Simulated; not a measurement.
The parent structure is SnTe in the rock salt structure (space group Fm-3m, No. 225; a = 6.409 Å). Axes: x, y, z lie along the cube axes.

All numbers come from PBE (PAW; 420 eV plane waves; no SOC), earlier PAW set.

For the base:

* **Band gap**: 0.05 eV

Perturbation: tensile biaxial strain of 1.55 % in the plane normal to [001], as in epitaxy on a mismatched substrate; the out-of-plane cell vector and the atoms relax.

Q: Predict the new ratio −ε⊥/ε∥.

A: The ratio −ε⊥/ε∥ amounts to 0.05.

Q: Estimate the effect on the energy relative to the base.

A: The energy grows by 5.5 meV/atom.

Q: Predict the new in-plane stress.

A: The mean in-plane stress (compression positive) is -1.6 GPa.

Q: Predict the new band gap.

A: The band gap rises by 0.07 eV, from 0.05 eV to 0.12 eV.

Spin-orbit coupling, missing from the scalar runs, can matter with Te. Whether these cells are dynamically stable was not tested. A zero or small gap of SnTe can be the functional's error rather than a property of the material.
